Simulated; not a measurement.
Results of dielectric-dependent PBEsol hybrid (PAW) for SiS₂ (Ibam, No. 72).

Settings: plane-wave cutoff 460 eV, 6×6×6 k mesh, Fermi–Dirac smearing 0.01 eV, scalar-relativistic PAW data made under PBE.

Cell (relaxed with PBEsol):

Space group Ibam (No. 72); a = 6.0227 Å, b = 9.3912 Å, c = 5.5451 Å, α = 90.00°, β = 90.00°, γ = 90.00°

```tsv
atom	site	symmetry	x	y	z
Si	4a	222	0.0000	0.0000	0.2500
S	8j	..m	0.1944	0.1206	0.0000
```
(The calculation used a cell of 6 atoms; values per cell refer to that cell.)

**Question.** Predict the band gap, smallest direct gap on the k points sampled and direct gap at Γ.

**Answer.** 
band gap: 4.70 eV (indirect)
smallest direct gap on the k points sampled: 4.87 eV
direct gap at Γ: 5.84 eV

Note: cell and atoms aren't relaxed at this level (largest force component 0.31 eV/Å, pressure -1.4 GPa).

Computed values are for the static lattice.
